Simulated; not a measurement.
Si (Fd-3m), r2SCAN, rigid bands run with an electronic-structure code: Condition of this run: functional r2SCAN on the same cell. band gap 0.76 eV, N_c = 3.00e19 cm⁻³ and N_v = 3.12e19 cm⁻³ at 300 K, conductivity masses of 0.281 mₑ (electrons) and 0.314 mₑ (holes). Take k_BT = 0.02585 eV.

Find the intrinsic carrier density and the intrinsic Fermi level.

n_i = √(N_c N_v) exp(−E_g/2k_BT) = 3.06e19 × exp(−14.70) = 1.3e13 cm⁻³. The level lies (k_BT/2) ln(N_v/N_c) = 1 meV from mid-gap (positive towards the conduction band). Each 0.1 eV added to the gap lowers n_i by a factor of 6.9.

What built-in voltage has an abrupt junction with N_A = 1e16 and N_D = 1e18 cm⁻³, all dopants ionised?

V_bi = E_g/e − (k_BT/e) ln(N_c N_v/(N_A N_D)) = 0.76 − 0.02585 × 11.45 = 0.46 V. It follows the computed gap one for one.

A film of it is 8 nm thick. Estimate the confinement energies in an infinite well.

ħ²π²/(2m t²) = 0.376 eV·nm²/(m/mₑ × t²) gives 20.9 meV for electrons and 18.7 meV for holes, so the gap would widen to about 0.80 eV. Finite barriers and nonparabolic bands lower this, and with several valleys or bands the heaviest mass along the normal sets the lowest level, not this average.

Rigid, parabolic bands with the computed gap; masses take one relaxation time for all states. Spin-orbit coupling is left out; where it splits the top of the valence band, N_v and the p-type Seebeck coefficient come out somewhat high without it. Geometry: cell and atoms relaxed with PBEsol.
